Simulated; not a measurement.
**A computed series for hypothetical rutile SnS2: element substitutions**

Take SnS₂ in the rutile structure (space group P4_2/mnm, No. 136; a = 6.201 Å, c = 3.807 Å; a hypothetical phase, not in the database extracts checked) as the base.

Each row replaces one element on all its sites; cell and atoms are relaxed.

Method: PBE, no spin-orbit coupling, earlier PAW set.

```csv
case,shortest interatomic distance,c/a ratio,density
base,4.799 bohr,0.614,4.15 g/cm³
S → Pt,…,…,12.03 g/cm³
Sn → Si,4.223 bohr,…,2.81 g/cm³
Sn → Ge,4.450 bohr,0.580,3.64 g/cm³
```

**Question.** What belongs in the blanks?

**Answer.** 
- S → Pt, shortest interatomic distance: 4.849 bohr
- S → Pt, c/a ratio: 0.802
- Sn → Si, c/a ratio: 0.575

No phonon test of stability was made. As relaxed here, SnPt2, SiS2 and GeS2 are hypothetical phases, not in the database extracts checked. All final runs are without spin polarisation. SnPt2 changed shape or symmetry markedly on relaxing and may have left the parent's structure type.
